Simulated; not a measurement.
Base system: Zr in the hcp (Mg type) structure (space group P6_3/mmc, No. 194; relaxed with 0.1 eV smearing).

```yaml
crystal:
  lattice:
    - [3.23075, 0.00000, 0.00000]
    - [-1.61538, 2.79791, 0.00000]
    - [0.00000, 0.00000, 5.17925]
  atoms:
    - { symbol: Zr, position: [0.33333, 0.66667, 0.75000] }
    - { symbol: Zr, position: [0.66667, 0.33333, 0.25000] }
```

Cartesian axes are those of the cell as printed.

Computed with PBE, no SOC, earlier PAW set.

Perturbation: uniaxial strain ε_xx = +3.56 %, all other strain components held at zero, atoms relaxed at fixed cell.

Predict the stress tensor and what it implies for the stiffness.

Stress of the strained cell less that of the base (GPa, compression positive):
```
   -4.3     0.0     0.0
    0.0    -2.4     0.0
    0.0     0.0    -2.3
```

Then −Δσ_ii/ε with ε = 0.0356 gives secant stiffness values (nonlinear terms included at this strain): C11 ≈ 121 GPa, C12 ≈ 69 GPa and C13 ≈ 66 GPa.

As a check, the harmonic strain energy −½ V₀ Δσ:ε is 11 meV/atom; the computed energy rise is 12 meV/atom.

Whether these cells are dynamically stable was not tested. All final runs are without spin polarisation.
